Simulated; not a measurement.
**RbBr: response to strain**

Take RbBr in the rock salt structure (space group Fm-3m, No. 225; a = 6.843 Å) as the base. Axes: x, y, z lie along the cube axes.

Strains are applied to the cell and any free atomic positions relax; under biaxial strain the out-of-plane vector relaxes too.

Level of theory: PBEsol, PAW, 420 eV (scalar-relativistic without spin-orbit coupling).

Notes on the quantities. pressure: mean of the normal stresses, compression positive.

| variant | electron mass | band gap | pressure | out-of-plane strain |
|---|---|---|---|---|
| base | 0.36 mₑ (at Γ) | 4.22 eV | 0.01 GPa | – |
| biaxial strain −2.50 %, plane normal [111], relaxed out of plane | 0.36 mₑ (at Γ) | 4.23 eV | 0.31 GPa | +2.87 % |
| biaxial strain −2.08 %, plane normal [111], relaxed out of plane | 0.36 mₑ (at Γ) | 4.23 eV | [?] | [?] |
| biaxial strain −1.67 %, plane normal [111], relaxed out of plane | 0.36 mₑ (at Γ) | 4.23 eV | 0.20 GPa | +1.95 % |
| biaxial strain −1.25 %, plane normal [111], relaxed out of plane | 0.36 mₑ (at Γ) | 4.23 eV | 0.15 GPa | +1.47 % |
| biaxial strain −0.83 %, plane normal [111], relaxed out of plane | 0.36 mₑ (at Γ) | 4.23 eV | 0.10 GPa | +1.00 % |
| biaxial strain −0.42 %, plane normal [111], relaxed out of plane | 0.36 mₑ (at Γ) | 4.23 eV | 0.05 GPa | +0.53 % |
| biaxial strain +0.83 %, plane normal [111], relaxed out of plane | 0.36 mₑ (at Γ) | 4.19 eV | -0.09 GPa | -0.94 % |
| biaxial strain +1.25 %, plane normal [111], relaxed out of plane | 0.37 mₑ (at Γ) | 4.17 eV | -0.14 GPa | -1.45 % |
| biaxial strain +2.08 %, plane normal [111], relaxed out of plane | 0.37 mₑ (at Γ) | 4.13 eV | -0.23 GPa | -2.46 % |

Complete the table.


- biaxial strain −2.08 %, plane normal [111], relaxed out of plane, pressure: 0.26 GPa
- biaxial strain −2.08 %, plane normal [111], relaxed out of plane, out-of-plane strain: +2.40 %

Effective masses come from finite differences of ±0.01 Å⁻¹. Whether these cells are dynamically stable was not tested.
